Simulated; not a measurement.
Consider KBr in the rock salt structure (space group Fm-3m, No. 225).

```xyz
2
Lattice="0.0000 3.3527 3.3527 3.3527 0.0000 3.3527 3.3527 3.3527 0.0000" Properties=species:S:1:pos:R:3 pbc="T T T"
K      0.0000     0.0000     0.0000
Br     3.3527     3.3527     3.3527
```

Cartesian axes are those of the cell as printed.

Computed with PBE/PAW, no SOC.

Base values:

The shortest interatomic distance is 3.353 Å, the band gap is 4.31 eV and the electron mass is 0.39 mₑ (at Γ).

It is then changed as follows: the cell is stretched by 2.50 % along z with no lateral relaxation; the atoms relax in the strained cell.

Problem. Predict the new stress, shortest interatomic distance, band gap, energy relative to the base and electron mass.

Solution. The stress (xx, yy, zz, yz, xz, xy; compression positive) is (-0.12, -0.12, -0.63, 0.00, 0.00, 0.00) GPa; the shortest interatomic distance stays 3.353 Å; the band gap shrinks by 0.06 eV (4.31 eV → 4.25 eV); the energy rises by 2.0 meV/atom; the electron mass is still 0.39 mₑ (at Γ).

Masses are band curvatures over ±0.01 Å⁻¹ around the edge. Gaps are Kohn–Sham eigenvalue differences; semilocal functionals usually give less than the measured gap. Whether these cells are dynamically stable was not tested.
